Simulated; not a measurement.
# A 2x2 cell of the unreconstructed (100) surface of rock-salt NbC (top plane C + Nb), relaxed from a rattled start

The numbers are results of PBE (plane waves to 420 eV, PAW), not measurements.

Set-up: 32 atoms, 6.8 Å thick at the start (thin: gaps and levels are the slab's own); mesh 5x5x1; 0.1 eV smearing; dipole correction on; 16 atoms held, the rest relaxed; no spin, no spin-orbit, no U.

```yaml
work_function_of_the_top_face: 3.60 eV
energy_gained_against_the_symmetric_clean_supercell: 0.000 eV
cost: very roughly 11 core-minutes
```
